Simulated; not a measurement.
A structure of CdI2 on CdI2 (CdI2 octahedral (1T)) off equilibrium:

```yaml
crystal:
  lattice:
    - [4.24647, 0.00000, 0.00000]
    - [-2.12323, 3.67755, 0.00000]
    - [0.00000, 0.00000, 27.98000]
  atoms:
    - { symbol: I, position: [0.66667, 0.33333, 0.32166] }
    - { symbol: Cd, position: [0.00000, 0.00000, 0.38313] }
    - { symbol: I, position: [0.33333, 0.66667, 0.44460] }
    - { symbol: I, position: [0.66667, 0.33333, 0.55540] }
    - { symbol: Cd, position: [0.33333, 0.66667, 0.61687] }
    - { symbol: I, position: [0.00000, 0.00000, 0.67834] }
```

Level of theory: PBE (plane waves to 420 eV, PAW). Scalar-relativistic, without spin–orbit coupling. Its k-point mesh 9×9×1, Fermi–Dirac width 0.01 eV. A dipole correction is on.

Task: What forces act on the atoms (eV/Å, in the order given)?

Result: 
```
atom     Fx     Fy      Fz
----  -----  -----  ------
I1    0.000  0.000  -0.171
Cd2   0.000  0.000  -0.028
I3    0.000  0.000  -0.097
I4    0.000  0.000   0.089
Cd5   0.000  0.000   0.037
I6    0.000  0.000   0.169
```
